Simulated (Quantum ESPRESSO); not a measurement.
Several settings converged on Ge (metallic high-pressure β-tin phase, I4₁/amd, lowered to Imma by a small shift of one atom; 2 atoms in the cell)

```
Ge
1.0
    2.56677     2.56677     1.39322
   -2.56677     2.56677     1.39322
   -2.56677    -2.56677     1.39322
Ge
2
Direct
  0.76794   0.50000   0.26794
  0.50000   0.00000   0.50000
```

Base method: PBE, PSlibrary PAW (PBE) pseudopotentials (plane waves; Quantum ESPRESSO).

Base settings: ecutwfc = 30 Ry; ecutrho = 180 Ry; occupations = smearing; smearing = fermi-dirac; degauss = 0.0073499 Ry; potentials = {Ge: Ge.pbe-n-kjpaw_psl.1.0.0.UPF}; K_POINTS = automatic 11 11 11 0 0 0; conv_thr = 1e-09 Ry; mixing_beta = 0.5.

The count of work is k-points × plane waves × bands × iterations; it is no time. Core times come from one kind of shared machine, to one figure; runs under 30 s give none.

**The k-point mesh at a smearing width of 0.3 eV**

In this ladder: degauss = 0.02205 Ry.

Only quantities that move along the ladder and can be compared are tabulated.

```tsv
K_POINTS	free energy less the last step's (meV/atom)	pressure (GPa)	count of work / last	core time / last (rough)
automatic 5 5 5 0 0 0	-3.43	5.15	0.0051	–
automatic 6 6 6 0 0 0	-0.03	4.59	0.010	–
automatic 7 7 7 0 0 0	-14.24	4.24	0.014	–
automatic 8 8 8 0 0 0	1.78	4.59	0.021	–
automatic 10 10 10 0 0 0	1.14	4.58	0.038	–
automatic 12 12 12 0 0 0	-0.58	4.53	0.062	–
automatic 15 15 15 0 0 0	0.44	4.56	0.11	0.1
automatic 21 21 21 0 0 0	0.02	4.55	0.30	0.4
automatic 32 32 32 0 0 0	0.00	4.55	1.0	1
```

Coarsest K_POINTS that holds the free energy within 5 meV/atom of the last step, with all finer ones: automatic 8 8 8 0 0 0, at 0.021 of the last step's count of work; the step before is off by 14 meV/atom.

Coarsest K_POINTS that holds the pressure within 0.5 GPa of the last step, with all finer ones: automatic 6 6 6 0 0 0, at 0.010 of the last step's count of work; the step before is off by 0.60 GPa.

**The width of Methfessel-Paxton smearing**

In this ladder: smearing = methfessel-paxton; K_POINTS = automatic 18 18 18 0 0 0.

Narrow widths need finer meshes than wide ones, so the last steps can hold mesh noise.

Only quantities that move along the ladder and can be compared are tabulated; pressure and forces are left out, as mesh noise rules them at narrow widths.

| degauss | free energy less the last step's (meV/atom) | core time / last (rough) |
|---|---|---|
| 0.073499 Ry | 1.89 | 1 |
| 0.036749 Ry | -0.26 | 0.8 |
| 0.02205 Ry | -0.06 | 0.8 |
| 0.0147 Ry | 0.04 | 0.8 |
| 0.0073499 Ry | 0.01 | 0.6 |
| 0.0036749 Ry | 0.00 | 1 |

Widest degauss that holds the free energy within 1 meV/atom of the last step, with all finer ones: 0.036749 Ry; the step before is off by 1.9 meV/atom.

**The number of bands**

The mesh stays at the base's, so the ladder's end is converged at best in this setting alone.

Only quantities that move along the ladder and can be compared are tabulated.

| nbnd | free energy less the last step's (meV/atom) | count of work / last |
|---|---|---|
| 5 | 1.14 | 0.16 |
| 6 | 0.00 | 0.17 |
| 7 | 0.00 | 0.19 |
| 8 | 0.00 | 0.26 |
| 10 | 0.00 | 0.28 |
| 14 | 0.00 | 0.45 |
| 20 | 0.00 | 0.56 |
| 36 | 0.00 | 1.0 |

Coarsest nbnd that holds the free energy within 0.5 meV/atom of the last step, with all finer ones: 6, at 0.17 of the last step's count of work; the step before is off by 1.1 meV/atom.

On the base run: the starting cell comes from a database of computed structures (which also holds hypothetical and non-ambient phases and stackings), without a prior relaxation at this level. Its lattice was rescaled by up to half a per cent. One atom was moved a little off its site on purpose. In the base run, with a pressure of about 4 GPa the cell is away from its equilibrium volume at this level.

Left out of this page: 2 runs of the series outside the window shown, repeating another row's setting, or not comparable; 1 run of the series failed or unconverged.
